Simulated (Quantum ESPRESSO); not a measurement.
**Input and output of a self-consistent single point for Hf2Ni (I4/mcm, 6 atoms in the cell) (Quantum ESPRESSO)**

Method: PBEsol, PSlibrary ultrasoft (PBE) pseudopotentials (plane waves; Quantum ESPRESSO).

The input file:

```fortran
&control
 calculation = 'scf',
 prefix = 'pwscf',
 outdir = './tmp/',
 pseudo_dir = './',
 verbosity = 'high',
 tprnfor = .true.,
 tstress = .true.,
/
&system
 ibrav = 0,
 nat = 6,
 ntyp = 2,
 ecutwfc = 55,
 ecutrho = 330,
 occupations = 'smearing',
 smearing = 'fd',
 degauss = 0.0073499,
 input_dft = 'pbesol',
/
&electrons
 conv_thr = 1.0d-9,
 mixing_beta = 0.4,
/
ATOMIC_SPECIES
Hf   178.4900  Hf.pbe-spn-rrkjus_psl.1.0.0.UPF
Ni    58.6934  Ni.pbe-n-rrkjus_psl.1.0.0.UPF
ATOMIC_POSITIONS alat
Hf    0.202373761    0.408621231    0.503358957
Hf    0.408621231    0.202373761    0.000000000
Hf    0.202373761    0.813368753    0.000000000
Hf    0.408621231   -0.202373761    0.503358957
Ni    0.000000000    0.000000000    0.755038436
Ni    0.000000000    0.000000000    0.251679478
K_POINTS automatic
6 6 6  0 0 0
CELL_PARAMETERS angstrom
  -3.177870000     3.177870000     2.618040000
   3.177870000    -3.177870000     2.618040000
   3.177870000     3.177870000    -2.618040000
```

The program printed (abridged):

```
     file Ni.pbe-n-rrkjus_psl.1.0.0.UPF: wavefunction(s)  3D renormalized

     Message from routine setup:
     using ibrav=0 with symmetry is DISCOURAGED, use correct ibrav instead
     G-vector sticks info
     --------------------
     sticks:   dense  smooth     PW     G-vecs:    dense   smooth      PW
     Sum        2221    1475    471                72289    39375    7097

     bravais-lattice index     =            0
     lattice parameter (alat)  =       9.8287  a.u.
     unit-cell volume          =     713.6826 (a.u.)^3
     number of atoms/cell      =            6
     number of atomic types    =            2
     number of electrons       =        68.00
     number of Kohn-Sham states=           41
     kinetic-energy cutoff     =      55.0000  Ry
     charge density cutoff     =     330.0000  Ry
     scf convergence threshold =      1.0E-09
     mixing beta               =       0.4000
     number of iterations used =            8  plain     mixing
     Exchange-correlation= PBESOL
                           (   1   4  10   8   0   0   0)

     crystal axes: (cart. coord. in units of alat)
               a(1) = (  -0.610995   0.610995   0.503359 )
               a(2) = (   0.610995  -0.610995   0.503359 )
               a(3) = (   0.610995   0.610995  -0.503359 )

     reciprocal axes: (cart. coord. in units 2 pi/alat)
               b(1) = (  0.000000  0.818337  0.993327 )
               b(2) = (  0.818337  0.000000  0.993327 )
               b(3) = (  0.818337  0.818337  0.000000 )

     ./Hf.pbe-spn-rrkjus_psl.1.0.0.UPF
     Pseudo is Ultrasoft + core correction, Zval = 12.0
     Using radial grid of 1271 points,  6 beta functions with:
     Q(r) pseudized with 0 coefficients

     ./Ni.pbe-n-rrkjus_psl.1.0.0.UPF
     Pseudo is Ultrasoft + core correction, Zval = 10.0
     Using radial grid of 1195 points,  6 beta functions with:
     Q(r) pseudized with 0 coefficients

   [... lines left out ...]
         6        Ni     tau(   6) = (   0.0000000   0.0000000   0.2516795  )

   Crystallographic axes

     site n.     atom                  positions (cryst. coord.)
         1        Hf     tau(   1) = (  0.8343900  0.6656100  0.5000000  )
         2        Hf     tau(   2) = (  0.1656100  0.3343900  0.5000000  )
         3        Hf     tau(   3) = (  0.6656100  0.1656100  0.8312200  )
         4        Hf     tau(   4) = (  0.3343900  0.8343900  0.1687800  )
         5        Ni     tau(   5) = (  0.7500000  0.7500000  0.0000000  )
         6        Ni     tau(   6) = (  0.2500000  0.2500000  0.0000000  )

     number of k points=    30  Fermi-Dirac smearing, width (Ry)=  0.0073
                       cart. coord. in units 2pi/alat
        k(    1) = (   0.0000000   0.0000000   0.0000000), wk =   0.0092593
        k(    2) = (   0.1363896   0.1363896   0.0000000), wk =   0.0370370
        k(    3) = (   0.2727791   0.2727791   0.0000000), wk =   0.0370370
   [... 27 lines left out ...]

     Dense  grid:    72289 G-vectors     FFT dimensions: (  60,  60,  60)

     Smooth grid:    39375 G-vectors     FFT dimensions: (  48,  48,  48)

     Initial potential from superposition of free atoms

     starting charge      67.9919, renormalised to      68.0000
     Self-consistent Calculation

     iteration #  1     ecut=    55.00 Ry     beta= 0.40
     Davidson diagonalization with overlap

---- Real-time Memory Report at c_bands before calling an iterative solver
           280 MiB given to the printing process from OS
           151 MiB allocation reported by mallinfo(arena+hblkhd)
------------------
     ethr =  1.00E-02,  avg # of iterations =  2.2

     total energy              =    -698.12853895 Ry
     estimated scf accuracy    <       1.14401624 Ry

     iteration #  2     ecut=    55.00 Ry     beta= 0.40
     Davidson diagonalization with overlap

---- Real-time Memory Report at c_bands before calling an iterative solver
           397 MiB given to the printing process from OS
           178 MiB allocation reported by mallinfo(arena+hblkhd)
------------------
     ethr =  1.68E-03,  avg # of iterations =  5.7

     total energy              =    -696.41831414 Ry
     estimated scf accuracy    <      38.10658898 Ry

     iteration #  3     ecut=    55.00 Ry     beta= 0.40
   [... lines left out ...]
------------------
     ethr =  1.68E-03,  avg # of iterations =  4.7

     total energy              =    -698.66552398 Ry
     estimated scf accuracy    <       0.26939869 Ry

   [... 10 blocks of this kind left out ...]

     iteration # 14     ecut=    55.00 Ry     beta= 0.40
     Davidson diagonalization with overlap

---- Real-time Memory Report at c_bands before calling an iterative solver
           408 MiB given to the printing process from OS
           188 MiB allocation reported by mallinfo(arena+hblkhd)
------------------
     ethr =  1.81E-12,  avg # of iterations =  7.2

     total energy              =    -698.67667786 Ry
     estimated scf accuracy    <          1.8E-09 Ry

     iteration # 15     ecut=    55.00 Ry     beta= 0.40
     Davidson diagonalization with overlap

---- Real-time Memory Report at c_bands before calling an iterative solver
           408 MiB given to the printing process from OS
           188 MiB allocation reported by mallinfo(arena+hblkhd)
------------------
     ethr =  1.81E-12,  avg # of iterations =  1.9
     End of self-consistent calculation

          k = 0.0000 0.0000 0.0000 (  4943 PWs)   bands (ev):

   -46.4013 -46.3631 -46.3218 -46.3218 -15.4016 -15.2982 -15.2982 -15.2904
   -15.2185 -15.2185 -15.1018 -14.9845 -14.9807 -14.7985 -14.7985 -14.7438
     7.0983  11.0517  11.1171  11.4541  11.4541  12.0362  12.4837  12.5462
    12.6056  13.2258  13.2258  13.4357  14.0826  14.0826  14.1162  14.6990
    14.6990  14.9224  15.0790  15.2179  15.2179  15.2947  16.9615  17.0491
    17.1173

     occupation numbers
     1.0000   1.0000   1.0000   1.0000   1.0000   1.0000   1.0000   1.0000
     1.0000   1.0000   1.0000   1.0000   1.0000   1.0000   1.0000   1.0000
     1.0000   1.0000   1.0000   1.0000   1.0000   1.0000   1.0000   1.0000
     1.0000   1.0000   1.0000   1.0000   0.9998   0.9998   0.9998   0.9223
     0.9223   0.5596   0.2097   0.0621   0.0621   0.0298   0.0000   0.0000
     0.0000

          k = 0.1364 0.1364 0.0000 (  4922 PWs)   bands (ev):

   -46.3975 -46.3631 -46.3255 -46.3217 -15.3814 -15.3292 -15.3215 -15.2993
   -15.2137 -15.1600 -15.0852 -15.0051 -14.9483 -14.8433 -14.7995 -14.7516
     7.3959  10.9367  11.1818  11.5398  11.5704  11.8605  12.3768  12.4852
    12.5318  13.1727  13.2386  13.2948  13.8263  14.1013  14.2736  14.3324
    14.8125  14.8648  15.0123  15.1845  15.2390  15.4310  17.0339  17.3084
    17.3917

     occupation numbers
     1.0000   1.0000   1.0000   1.0000   1.0000   1.0000   1.0000   1.0000
     1.0000   1.0000   1.0000   1.0000   1.0000   1.0000   1.0000   1.0000
     1.0000   1.0000   1.0000   1.0000   1.0000   1.0000   1.0000   1.0000
     1.0000   1.0000   1.0000   1.0000   1.0000   0.9998   0.9988   0.9978
     0.7923   0.6933   0.3408   0.0846   0.0508   0.0078   0.0000   0.0000
     0.0000

   [... 28 blocks of this kind left out ...]

     the Fermi energy is    14.9463 ev

!    total energy              =    -698.67667786 Ry
     estimated scf accuracy    <          8.4E-12 Ry
     smearing contrib. (-TS)   =      -0.01481974 Ry
     internal energy E=F+TS    =    -698.66185812 Ry

     The total energy is F=E-TS. E is the sum of the following terms:
     one-electron contribution =    -103.54813155 Ry
     hartree contribution      =     101.44082573 Ry
     xc contribution           =    -247.06975724 Ry
     ewald contribution        =    -449.48479506 Ry

     convergence has been achieved in  15 iterations

     Forces acting on atoms (cartesian axes, Ry/au):

     atom    1 type  1   force =    -0.00150752    0.00150752    0.00000000
     atom    2 type  1   force =     0.00150752   -0.00150752    0.00000000
     atom    3 type  1   force =    -0.00150752   -0.00150752   -0.00000000
     atom    4 type  1   force =     0.00150752    0.00150752   -0.00000000
     atom    5 type  2   force =    -0.00000000   -0.00000000    0.00000000
     atom    6 type  2   force =    -0.00000000   -0.00000000    0.00000000

     Total force =     0.004264     Total SCF correction =     0.000004

          total   stress  (Ry/bohr**3)                   (kbar)     P=      -38.91
  -0.00024899   0.00000000  -0.00000000          -36.63        0.00       -0.00
   0.00000000  -0.00024899   0.00000000            0.00      -36.63        0.00
  -0.00000000   0.00000000  -0.00029564           -0.00        0.00      -43.49

   JOB DONE.
```

The run converged in 15 iterations.

The starting cell comes from a database of computed structures (which also holds hypothetical and non-ambient phases and stackings), without a prior relaxation at this level. Spin polarisation is off. With a pressure of about -4 GPa the cell is away from its equilibrium volume at this level.

Cost on one core of a shared machine: roughly 3 min.
